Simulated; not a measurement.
# Pressure series in TiB2

Start from TiB2 (space group P6/mmm, No. 191; a = 3.017 Å, c = 3.185 Å).

Cell and atoms are relaxed at each pressure.

Calculations: PBEsol/PAW, no SOC.

Notes on the quantities. enthalpy: H = E + PV relative to the base's energy.

```tsv
case	lattice parameter a	enthalpy
base	3.017 Å	–
pressure −2 GPa	3.024 Å	-0.10 eV/atom
pressure −1 GPa	3.021 Å	-0.05 eV/atom
pressure 0.9 GPa	…	+0.05 eV/atom
pressure 2.1 GPa	…	+0.11 eV/atom
pressure 4.5 GPa	…	+0.23 eV/atom
pressure 9 GPa	2.989 Å	+0.46 eV/atom
pressure 15 GPa	2.973 Å	+0.76 eV/atom
pressure 22.5 GPa	2.953 Å	+1.13 eV/atom
pressure 30 GPa	2.935 Å	+1.49 eV/atom
```

Q: Complete the table.

A: 
- pressure 0.9 GPa, lattice parameter a: 3.014 Å
- pressure 2.1 GPa, lattice parameter a: 3.011 Å
- pressure 4.5 GPa, lattice parameter a: 3.003 Å

TiB2 is a metal; all cases were solved on the same 13×13×10 k-mesh. Load acts through the strain it causes; cell and atoms are relaxed under it. Whether these cells are dynamically stable was not tested. Competing high-pressure phases were not computed. All final runs are without spin polarisation.
